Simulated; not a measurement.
Starting structure for the (111) surface of theta Al2O3 (a metastable polymorph) in its 1x1 cell (cut with top plane 3 O, bottom plane 3 O), outermost plane spacing 0.05 Å in the ideal cut.

```yaml
crystal:
  lattice:
    - [6.14541, 0.00000, 0.00000]
    - [0.63099, 6.35709, 0.00000]
    - [0.00000, 0.00000, 27.50000]
  atoms:
    - { symbol: O, position: [0.57917, 0.27341, 0.29608] }
    - { symbol: O, position: [0.24528, 0.59921, 0.29700] }
    - { symbol: O, position: [0.88642, 0.91180, 0.29802] }
    - { symbol: Al, position: [0.05827, 0.40362, 0.31000] }
    - { symbol: Al, position: [0.18157, 0.90248, 0.31799] }
    - { symbol: Al, position: [0.54321, 0.54753, 0.32254] }
    - { symbol: Al, position: [0.66651, 0.04639, 0.33053] }
    - { symbol: O, position: [0.83837, 0.53820, 0.34250] }
    - { symbol: O, position: [0.47950, 0.85079, 0.34352] }
    - { symbol: O, position: [0.14561, 0.17659, 0.34444] }
    - { symbol: O, position: [0.44157, 0.49841, 0.38595] }
    - { symbol: O, position: [0.10768, 0.82421, 0.38687] }
    - { symbol: O, position: [0.74881, 0.13680, 0.38789] }
    - { symbol: Al, position: [0.92066, 0.62862, 0.39986] }
    - { symbol: Al, position: [0.04397, 0.12748, 0.40786] }
    - { symbol: Al, position: [0.40560, 0.77253, 0.41241] }
    - { symbol: Al, position: [0.52891, 0.27139, 0.42040] }
    - { symbol: O, position: [0.70076, 0.76321, 0.43237] }
    - { symbol: O, position: [0.34189, 0.07579, 0.43339] }
    - { symbol: O, position: [0.00800, 0.40159, 0.43431] }
    - { symbol: O, position: [0.30396, 0.72341, 0.47582] }
    - { symbol: O, position: [0.97007, 0.04921, 0.47674] }
    - { symbol: O, position: [0.61120, 0.36180, 0.47776] }
    - { symbol: Al, position: [0.78305, 0.85362, 0.48973] }
    - { symbol: Al, position: [0.90636, 0.35248, 0.49772] }
    - { symbol: Al, position: [0.26799, 0.99753, 0.50228] }
    - { symbol: Al, position: [0.39130, 0.49639, 0.51027] }
    - { symbol: O, position: [0.56315, 0.98821, 0.52224] }
    - { symbol: O, position: [0.20428, 0.30080, 0.52326] }
    - { symbol: O, position: [0.87039, 0.62660, 0.52418] }
    - { symbol: O, position: [0.16635, 0.94841, 0.56569] }
    - { symbol: O, position: [0.83246, 0.27421, 0.56661] }
    - { symbol: O, position: [0.47359, 0.58680, 0.56763] }
    - { symbol: Al, position: [0.64545, 0.07862, 0.57960] }
    - { symbol: Al, position: [0.76875, 0.57748, 0.58759] }
    - { symbol: Al, position: [0.13039, 0.22253, 0.59214] }
    - { symbol: Al, position: [0.25369, 0.72139, 0.60014] }
    - { symbol: O, position: [0.42554, 0.21321, 0.61211] }
    - { symbol: O, position: [0.06668, 0.52580, 0.61313] }
    - { symbol: O, position: [0.73279, 0.85160, 0.61405] }
    - { symbol: O, position: [0.02874, 0.17341, 0.65556] }
    - { symbol: O, position: [0.69485, 0.49921, 0.65648] }
    - { symbol: O, position: [0.33598, 0.81180, 0.65750] }
    - { symbol: Al, position: [0.50784, 0.30362, 0.66947] }
    - { symbol: Al, position: [0.63114, 0.80248, 0.67746] }
    - { symbol: Al, position: [0.99278, 0.44753, 0.68201] }
    - { symbol: Al, position: [0.11608, 0.94639, 0.69000] }
    - { symbol: O, position: [0.28794, 0.43821, 0.70198] }
    - { symbol: O, position: [0.92907, 0.75080, 0.70300] }
    - { symbol: O, position: [0.59518, 0.07660, 0.70392] }
```

Computed with PBE (plane waves to 420 eV, PAW).

Slab: 50 atoms, Al20O30, 11.2 Å thick at the start; k 4x4x1, smearing 0.025 eV, dipole-corrected; all atoms relaxed; symmetry of the start imposed; no spin, no spin-orbit, no U.

### Question
Which atoms move most when this structure relaxes, how far, and what energy is gained?

### Answer
the energy falls by 2.93 eV. Moves over a fifth of the largest (Å, atoms counted from 1):

```
atom     Δx     Δy     Δz
----  -----  -----  -----
O3     0.28   0.25  -0.17
O48   -0.28  -0.25   0.17
O9     0.05   0.03  -0.37
O42   -0.05  -0.03   0.37
Al7    0.14   0.06  -0.30
Al44  -0.14  -0.06   0.30
Al4    0.12   0.05   0.16
Al47  -0.12  -0.05  -0.16
O1     0.02   0.15  -0.01
O50   -0.02  -0.15   0.01
Al5   -0.04  -0.11   0.08
Al46   0.04   0.11  -0.08
O10    0.12   0.02   0.04
O13    0.03  -0.03  -0.11
O38   -0.03   0.03   0.11
O41   -0.12  -0.02  -0.04
Al16  -0.01   0.00   0.11
Al17   0.03  -0.05  -0.09
Al34  -0.03   0.05   0.09
Al35   0.01   0.00  -0.11
O11    0.05   0.06   0.06
O40   -0.05  -0.06  -0.06
O8     0.02   0.08  -0.05
O43   -0.02  -0.08   0.05
```

Path of the relaxation:

```csv
step,E − E_final (eV),largest force component (eV/Å)
1,2.927,3.094
2,1.010,1.739
3,0.229,0.977
4,0.028,0.149
5,0.010,0.109
6,0.008,0.085
7,0.000,0.016
8,0.000,0.017
```
